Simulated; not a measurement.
Base system: InP in the zinc blende structure (space group F-43m, No. 216; a = 5.9595 Å). Axes: x, y, z lie along the cube axes.

Calculations: DFT with PBE, PAW potentials and a 420 eV plane-wave cutoff, no SOC.

Before the change:

Shortest interatomic distance: 2.581 Å

Perturbation: a pure shear with ε_xy = ε_yx = 0.0029; the atoms relax in the strained cell.

Q: Predict the new stress.

A: The stress (xx, yy, zz, yz, xz, xy; compression positive) amounts to (0.00, 0.00, 0.00, 0.00, 0.00, -0.23) GPa.

Q: How does this affect the shortest interatomic distance?

A: The shortest interatomic distance stays essentially unchanged (2.581 Å against 2.579 Å).

Whether these cells are dynamically stable was not tested.
